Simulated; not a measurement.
ScCuO2: response to strain

Take ScCuO$_{2}$ (space group P6_3/mmc, No. 194) as the base.

```xyz
8
Lattice="3.2029 0.0000 0.0000 -1.6014 2.7738 0.0000 0.0000 0.0000 11.2843" Properties=species:S:1:pos:R:3 pbc="T T T"
Cu     0.0000     1.8492     2.8211
Cu     1.6014     0.9246     8.4633
Sc     0.0000     0.0000     0.0000
Sc     0.0000     0.0000     5.6422
O      0.0000     1.8492     1.0096
O      1.6014     0.9246     6.6518
O      0.0000     1.8492     4.6325
O      1.6014     0.9246    10.2747
```

Cartesian axes are those of the cell as printed.

Strains are applied to the cell and any free atomic positions relax.

The values are results of Kohn–Sham DFT with the PBEsol functional, run with PAW and 420 eV plane waves, no spin-orbit coupling, not measurements.

Notes on the quantities. energy relative to the base: free energy F.

```json
[
 {"uniaxial strain ε_xx (%)": "0", "energy relative to the base (meV/atom)": "0.0"},
 {"uniaxial strain ε_xx (%)": "0.75", "energy relative to the base (meV/atom)": "0.5"},
 {"uniaxial strain ε_xx (%)": "1.5", "energy relative to the base (meV/atom)": "?"},
 {"uniaxial strain ε_xx (%)": "2.25", "energy relative to the base (meV/atom)": "4.2"},
 {"uniaxial strain ε_xx (%)": "3", "energy relative to the base (meV/atom)": "7.3"}
]
```

Task: Fit ΔE = Aε² + Bε³ (ε in %) to the rows shown and predict the withheld row.

Result: Least squares on the printed values gives A = 0.889 and B = -0.026 meV/atom (largest residual 0.0 meV/atom); this predicts 1.9 meV/atom, and the run gives 1.9 meV/atom, in agreement.

No phonon test of stability was made. No Hubbard U is applied. All final runs are without spin polarisation.
